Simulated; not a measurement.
# Unnamed-code run on CuGaSe₂ (C2, 8 atoms in the cell): self-consistent single point

Method: PBE (plane waves, PAW; the unnamed code).

Input as run:

Unnamed-code input:
```yaml
crystal:
  lattice:
    - [-2.790975, 2.790975, 5.482450]
    - [2.790975, -2.790975, 5.482450]
    - [2.790975, 2.790975, -5.482450]
  atoms:
    - { symbol: Ga, position: [0.504560, 0.504560, 0.000000] }
    - { symbol: Ga, position: [0.250000, 0.750000, 0.500000] }
    - { symbol: Cu, position: [0.000000, 0.000000, 0.000000] }
    - { symbol: Cu, position: [0.750000, 0.250000, 0.500000] }
    - { symbol: Se, position: [0.875000, 0.875000, 0.500000] }
    - { symbol: Se, position: [0.125000, 0.625000, 0.000000] }
    - { symbol: Se, position: [0.375000, 0.375000, 0.500000] }
    - { symbol: Se, position: [0.625000, 0.125000, 0.000000] }
basis:
  ecutwfc: 30.9 Ry
kpoints:
  mp_grid: { grid: [3, 3, 3] }
hamiltonian:
  xc: pbe
  pseudopotentials: { kind: paw }
scf:
  occupations: { method: fermi_dirac, width: 0.0007 Ry }
output:
  forces: true
  eigenvalues: true
  stress: true
```

Output (repeated stretches shortened):

```
WARN dft: RAYON_NUM_THREADS=1 ignored (pool sized by the plan → 1); use --threads N
Pseudopotentials: kind: paw
Pseudopotential: Ga, paw, valence charge 13
Pseudopotential: Cu, paw, valence charge 19
Pseudopotential: Se, paw, valence charge 16
Crystal: 8 atoms, lattice volume = 170.823 Å³
Basis set: ecut = 420.4159175005146 eV, 3347 PW (Γ), exchange–correlation on 96×96×96 points (8 copies of the dense FFT grid, shifted against one another)
Bands: 77, of which v1, the nominal top of the filled ones, is band 64 counted from 1 (63 counted from 0)
Symmetry: 2 space group operations
Space group: C2 (ITA 5), of the structure as read, at distance tolerance 5.5e-5 Å
k-points: 10 of 27 (time reversal used)
Initial density: superposition of atomic densities (neutral atoms: chi_scale 0, normalization atom), corrected by the library's trained network
Initial wavefunctions: pseudopotential atomic-orbital guess
Eigensolver: davidson
Functional: x = pbe(κ = 0.804, μ = 0.2195149727645171), c = pbe(β = 0.06672455060314922)
SCF iter   1: F=—  HF=-42696.317751 eV  |F-HF|=—  |Δ(HF+E_count)|=         —  Δρ=5.83e-4  dr2=4.09e-4  ethr=1.77e-3  ⟨swp⟩=6.0  Hψ=2726  notcnv=0
all-band conjugate gradients solve this SCF's bands
preconditioner: auto → Resta (q_TF=auto, 2.600 Å⁻¹)
SCF iter   2: F=—  HF=-42696.318614 eV  |F-HF|=—  |Δ(HF+E_count)|=   8.62e-4  Δρ=3.72e-4  dr2=1.65e-4  ethr=3.20e-7  ⟨swp⟩=3.1  Hψ=1736  notcnv=0  defer=60
SCF iter   3: F=—  HF=-42696.318689 eV  |F-HF|=—  |Δ(HF+E_count)|=   7.53e-5  Δρ=3.23e-4  dr2=1.19e-4  ethr=1.29e-7  ⟨swp⟩=2.0  Hψ=1343  notcnv=0  defer=60
SCF iter   4: F=—  HF=-42696.318701 eV  |F-HF|=—  |Δ(HF+E_count)|=   1.24e-5  Δρ=1.40e-4  dr2=2.27e-5  ethr=9.33e-8  ⟨swp⟩=2.0  Hψ=1312  notcnv=0  defer=60
SCF iter   5: F=—  HF=-42696.318643 eV  |F-HF|=—  |Δ(HF+E_count)|=   5.86e-5  Δρ=3.67e-5  dr2=2.79e-6  ethr=1.77e-8  ⟨swp⟩=2.0  Hψ=1052  notcnv=0  defer=60
SCF iter   6: F=—  HF=-42696.318646 eV  |F-HF|=—  |Δ(HF+E_count)|=   2.68e-6  Δρ=1.71e-5  dr2=6.83e-7  ethr=2.18e-9  ⟨swp⟩=2.0  Hψ=952  notcnv=0  defer=60
SCF iter   7: F=—  HF=-42696.318647 eV  |F-HF|=—  |Δ(HF+E_count)|=   9.52e-7  Δρ=7.53e-6  dr2=1.03e-7  ethr=5.34e-10  ⟨swp⟩=2.0  Hψ=1052  notcnv=0  defer=60
SCF iter   8: F=-42696.318647 eV  HF=-42696.318647 eV  |F-HF|=4.12e-8  |Δ(HF+E_count)|=   9.61e-8  Δρ=7.18e-6  dr2=6.18e-8  ethr=7.81e-11  ⟨swp⟩=9.0  Hψ=3645  notcnv=0
SCF 1 converged in 8 iterations: F = -42696.318647 eV  dr2 = 6.18e-8
SCF converged after 8 iterations
Free energy (F): -42696.318647 eV
Harris-Foulkes:  -42696.318647 eV  (|F-HF|=4.12e-8)
Internal energy: -42696.318647 eV  (E = F + TS)
E sigma→0 (E₀):  -42696.318647 eV
Fermi energy:    9.266520 eV
--- Per-component energies (eV) ---
  E_band       = -2588.119052
  E_kinetic    = 1310.090324
  E_local      = -24757.182507  (includes V_loc(G=0)·N_el)
  E_nonlocal   = -733.154336
  E_hartree    = 11606.663501
  E_xc         = -733.133402
  E_vxc        = -738.727673  (∫ρ·V_xc dr)
  E_paw        = -14966.596430  (= ΣΔE_a)
  E_vpaw       = -882.464380  (= ΣTr[D̂ρ^β])
  E_aug_tail   = -0.002010  (compensation charges beyond the density's cutoff)
  E_ewald      = -14423.003787
  E_smearing   = -0.000000  (= −TS)
  E_closure    = 0.000000  (closes the sum)
  Σ components = -42696.318647   (vs F -42696.318647, Δ=0.00e0)
--- Forces (eV/Å), atoms counted from 1 ---
  atom   1  Ga    -0.00000000     0.00000000    -0.49224509
  atom   2  Ga     0.00000000     0.00000000     0.09672540
  atom   3  Cu    -0.00000000     0.00000000    -0.04578384
  atom   4  Cu    -0.00000000     0.00000000     0.02719714
  atom   5  Se     0.49253668     0.11377011     0.10648125
  atom   6  Se    -0.09983425    -0.26611350     0.10057350
  atom   7  Se    -0.49253668    -0.11377011     0.10648125
  atom   8  Se     0.09983425     0.26611350     0.10057350
  max |Σ_I F_I| component: 3.11e-6 eV/Å
--- Stress (GPa, compression-positive) ---
        4.229749       0.456112       0.000000
        0.456112       4.237396       0.000000
        0.000000       0.000000       4.284582
  P = ⅓ Tr σ = 4.2506 GPa (42.506 kbar)
  The stress holds the Pulay correction. Without it, at fixed plane waves, as pw.x and ABINIT print it: P = 4.2097 GPa
--- Band table (eV; the first three rows and the last of 10) ---
  k-point 0: bands = ["-102.6413", "-102.6406", "-60.0582", "-60.0576", "-60.0350", "-60.0345", "-60.0330", "-60.0312", "-39.0148", "-39.0147", "-39.0134", "-39.0131", "-38.9546", "-38.9545", "-38.9367", "-38.9366", "-38.9341", "-38.9338", [...]
  k-point 1: bands = ["-102.6413", "-102.6406", "-60.0582", "-60.0576", "-60.0350", "-60.0344", "-60.0330", "-60.0312", "-39.0148", "-39.0148", "-39.0133", "-39.0132", "-38.9545", "-38.9545", "-38.9367", "-38.9367", "-38.9340", "-38.9339", [...]
  k-point 2: bands = ["-102.6413", "-102.6406", "-60.0582", "-60.0576", "-60.0350", "-60.0345", "-60.0330", "-60.0312", "-39.0148", "-39.0147", "-39.0133", "-39.0132", "-38.9546", "-38.9545", "-38.9367", "-38.9367", "-38.9341", "-38.9339", [...]
  k-point 9: bands = ["-102.6413", "-102.6406", "-60.0582", "-60.0576", "-60.0350", "-60.0344", "-60.0330", "-60.0312", "-39.0148", "-39.0147", "-39.0133", "-39.0132", "-38.9546", "-38.9545", "-38.9367", "-38.9366", "-38.9341", "-38.9339", [...]
```

The run converged in 8 iterations.

The starting cell has typed, rounded lattice constants, without a prior relaxation at this level. Its lattice was rescaled by up to half a per cent. One atom was moved a little off its site on purpose. With a pressure of about 4 GPa the cell is away from its equilibrium volume at this level. The unnamed code's pressure includes its estimate of the finite-basis (Pulay) stress.
